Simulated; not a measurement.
**MgSe: uniaxial strain ε_zz = +0.50 %**

Base system: MgSe in the rock salt structure (space group Fm-3m, No. 225; a = 5.391 Å). Axes: x, y, z lie along the cube axes.

Now apply this change: the cell is stretched by 0.50 % along z with no lateral relaxation, atoms relaxed at fixed cell.

All numbers come from LDA, spin-orbit coupling left out. k-mesh 11×11×11 (Γ-centred); smearing 0.05 eV (Fermi–Dirac).

| quantity | base | changed | shift |
|---|---|---|---|
| volume per atom | 19.59 Å³ | 19.69 Å³ | +0.10 Å³ |
| shortest interatomic distance | 2.696 Å | 2.696 Å | 0.000 Å |
| energy relative to the base (free energy F) | 0 meV/atom | +0.2 meV/atom | +0.2 meV/atom |
| band gap | 1.72 eV | 1.68 eV | -0.033 eV |
| gap character | – | indirect, Γ → X | – |
| electron mass | 0.49 mₑ along k, 0.23 mₑ across (at X) | 0.48 mₑ along k, 0.23 mₑ across (at X) | – |
| valence-band top at Γ (three highest levels, from the VBM) | 0.00, 0.00, 0.00 eV | 0.00, -0.03, -0.03 eV | – |
| valley order (the lowest conduction-band minima on the path, energy above the VBM, named in the base's zone) | X along ⟨100⟩ 1.72 eV; Γ 2.60 eV | X along [100] 1.68 eV; X along [001] 1.71 eV; Γ 2.55 eV | – |
| stress (xx, yy, zz, yz, xz, xy; compression positive) | – | (-0.18, -0.18, -0.66, 0.00, 0.00, 0.00) GPa | – |

Final structure:

```
MgSe
1.0
    0.00000     2.69565     2.70913
    2.69565     0.00000     2.70913
    2.69565     2.69565     0.00000
Mg Se
1 1
Direct
  0.00000   0.00000   0.00000
  0.50000   0.50000   0.50000
```

Effective masses come from finite differences of ±0.01 Å⁻¹. Along k means along the line from Γ to the band edge. Stability against distortions was not tested. k-point labels follow each cell's own Brillouin zone.
